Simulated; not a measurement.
Take SrO in the rock salt structure (space group Fm-3m, No. 225; a = 5.1949 Å) as the base.

Calculations: Kohn–Sham DFT with the PBE functional, run with PAW and 420 eV plane waves, without spin polarisation or spin-orbit coupling.

Before the change:

- Valley order = X along ⟨100⟩ 3.33 eV; Γ 3.79 eV

Perturbation: hole doping at 3.0×10^21 cm⁻³ (0.105 per cell), with a uniform compensating background at fixed cell and a 300 K Fermi–Dirac width.

### Question
Predict the new Fermi level from band edge.

### Answer
The Fermi level relative to the doped band's edge (positive inside the band; to 0.05 eV) is +0.10 eV.

### Question
Estimate the effect on the valley order.

### Answer
The valley order (the lowest conduction-band minima on the path, energy above the VBM, named in the base's zone) keeps X below Γ, while the energies go from X along ⟨100⟩ 3.33 eV; Γ 3.79 eV to X along ⟨100⟩ 3.55 eV; Γ 3.99 eV.

Carriers are added with a uniform compensating background; total energy and stress of such cells depend on the potential's zero and are not compared; many-body gap narrowing is missing at this level. The levels and masses belong to the bands next to the band gap. Stability against distortions was not tested, nor was magnetic order, which holes in O 2p bands can favour.
